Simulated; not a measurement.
# Effect of Ba vacancy on BaTiO3

Start from a 15-atom supercell of BaTiO$_{3}$ in the cubic perovskite structure (space group Pm-3m, No. 221; a = 3.970 Å) at its relaxed geometry.

Perturbation: one Ba atom is removed, atoms relaxed at fixed cell, starting from a slightly rattled geometry.

Computed with PBEsol (PAW; 420 eV plane waves; without spin-orbit coupling), earlier PAW set. k-mesh 4×5×5 (Γ-centred); smearing 0.01 eV (Fermi–Dirac).

The largest displacement of a host atom from its site in the perfect cell comes out as 0.12 Å and the mean distance from the defect site to its nearest host atoms goes up by 0.01 Å (2.81 Å → 2.82 Å).

The magnetic state is the one reached from the starting moments; the real material's order can differ, and small cells can't hold many antiferromagnetic ones. In so small a cell the defect repeats every few ångströms: this is an ordered compound, not a dilute defect. No Hubbard U is applied, and correlation can decide whether such a compound is a metal. Spin-polarised in the final run: Ba vacancy; the other runs are not. Many cubic perovskites are stable only at high temperature; the perfect cell was held cubic, without tilts or polar distortions. The defect cell was free to distort and relaxed to a polar structure (space group Cm) with Ti off-centre, so the displacements include the cubic host's own ferroelectric instability and not only the vacancy's effect. The defect cell is spin-polarised and ends with 2.0 μB. This is not the structure that BaTiO3 has at room temperature and ambient pressure.
